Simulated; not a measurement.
Base system: Au in the fcc (Cu type) structure (space group Fm-3m, No. 225; a = 4.158 Å; relaxed with 0.1 eV smearing). Axes: x, y, z lie along the cube axes.

Calculations: plane-wave PAW DFT at the PBE level (unnamed code 420 eV), no spin-orbit coupling.

Before the change:

| Quantity | Result |
|---|---|
| Shortest interatomic distance | 5.556 bohr |

Perturbation: tensile biaxial strain of 2.08 % in the plane normal to [111], as in epitaxy on a mismatched substrate; the out-of-plane cell vector and the atoms relax.

**Question.** Estimate the effect on the in-plane stress, energy relative to the base and shortest interatomic distance.

**Answer.** The mean in-plane stress (compression positive) comes out as -1.9 GPa; the energy rises by 4.4 meV/atom; the shortest interatomic distance decreases by 0.067 bohr to 5.489 bohr.

Whether these cells are dynamically stable was not tested.
